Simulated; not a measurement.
Neutral vacancies and substitutions in the 1x1 (100) surface of monoclinic ZrO2 (cut with top plane 2 O), one in a 2x1 cell; formation energies from the elements' reference phases.

Host crystal: monoclinic ZrO2, with a band gap (PBE, scalar-relativistic without spin-orbit coupling).

The numbers are results of PBE (plane waves to 420 eV, PAW), not measurements.

```json
[
 {"defect": "C on a O site, surface", "formation energy (eV)": "8.98", "moment (μB)": "–", "gap on the mesh (eV)": "–"},
 {"defect": "F on a O site, middle of the slab", "formation energy (eV)": "…", "moment (μB)": "1.0", "gap on the mesh (eV)": "–"},
 {"defect": "N on a O site, middle of the slab", "formation energy (eV)": "…", "moment (μB)": "1.0", "gap on the mesh (eV)": "0.73"},
 {"defect": "S on a O site, middle of the slab", "formation energy (eV)": "…", "moment (μB)": "–", "gap on the mesh (eV)": "2.81"}
]
```

Question: What belongs in the gaps?

Answer: 
- F on a O site, middle of the slab, formation energy (eV): 0.88
- N on a O site, middle of the slab, formation energy (eV): 5.42
- S on a O site, middle of the slab, formation energy (eV): 4.73
